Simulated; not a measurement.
A structure of Rh 3C slid on a slip plane off equilibrium:

```xyz
9
Lattice="2.7096 0.0000 0.0000 -1.3548 2.3466 0.0000 0.0000 1.2515 19.9114" Properties=species:S:1:pos:R:3 pbc="T T T"
Rh     0.0000     0.0000     0.0000
Rh     0.0000     1.5644     2.2124
Rh     0.0000     3.1288     4.4248
Rh     0.0000     0.0000     6.6371
Rh     0.0000     1.5644     8.8495
Rh     0.0000     3.1288    11.0619
Rh     0.0000     0.0000    13.2743
Rh     0.0000     1.5644    15.4866
Rh     0.0000     3.1288    17.6990
```

All values below come from PBE (plane waves to 420 eV, PAW). No spin–orbit coupling. Its k-point mesh 27×27×5, Fermi–Dirac width 0.1 eV.

Question: What forces act on the atoms (eV/Å, in the order given)?

Answer: 
```
atom     Fx      Fy      Fz
----  -----  ------  ------
Rh1   0.000   0.338   0.317
Rh2   0.000  -0.057   0.002
Rh3   0.000   0.000  -0.029
Rh4   0.000   0.001   0.001
Rh5   0.000   0.000   0.000
Rh6   0.000  -0.001  -0.001
Rh7   0.000   0.000   0.029
Rh8   0.000   0.057  -0.002
Rh9   0.000  -0.338  -0.317
```
